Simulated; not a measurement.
**Response to strain in CdS**

Take CdS in the zinc blende structure (space group F-43m, No. 216; a = 5.927 Å) as the base. Axes: x, y, z lie along the cube axes.

Strains are applied to the cell and any free atomic positions relax.

Calculations: PBE (PAW, without spin-orbit coupling).

Candidates:
(a) isotropic strain −0.73 %
(b) strain tensor (xx, yy, zz, yz, xz, xy) = (−2.96, +1.21, −0.24, −0.79, +0.80, −0.24) %
(c) strain tensor (xx, yy, zz, yz, xz, xy) = (−1.06, −0.59, +1.24, −1.49, +0.50, −0.59) %

Notes on the quantities. energy relative to the base: free energy F.

Question: Order them by energy relative to the base, lowest first.

Answer: (a) isotropic strain −0.73 % (+2.1 meV/atom), (c) strain tensor (xx, yy, zz, yz, xz, xy) = (−1.06, −0.59, +1.24, −1.49, +0.50, −0.59) % (+2.9 meV/atom), (b) strain tensor (xx, yy, zz, yz, xz, xy) = (−2.96, +1.21, −0.24, −0.79, +0.80, −0.24) % (+4.2 meV/atom)

Stability against distortions was not tested.
